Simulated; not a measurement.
## TiSi2 (Fddd): the defect Si interstitial

All values below come from PBE, PAW (plane waves to 420 eV). Details: 48-site cell; 4×5×4 shifted k-points; start: void with 4Si nearest; no Hubbard U; energies good to tenths of an eV; the relaxation kept the symmetry of the starting site; relaxed from one start, so a lower configuration may exist; flagged in the runs: a host that isn't quite at rest in this cell.

Neighbours after relaxation, in Å: of the Si atom: Si 2.20, Si 2.20, Si 2.25, Si 2.25.

Formation energies E_f are those of the neutral cell. Chemical conditions: Si-rich (Δμ(Si) = 0.00 eV; only phases computed here count, gases as isolated molecules at 0 K); Ti-rich (Δμ(Si) = -0.84 eV; only phases computed here count, gases as isolated molecules at 0 K). Reference phases: Si: silicon.

The name describes the start; the neighbours show where the added atom ended.

```tsv
charge	moment (μB)	largest move off a lattice site (Å)	E_f, Si-rich (eV)	E_f, Ti-rich (eV)
0	not spin-polarised	0.51	2.70	3.54
```

Flagged in the runs: a host that isn't quite at rest in this cell.
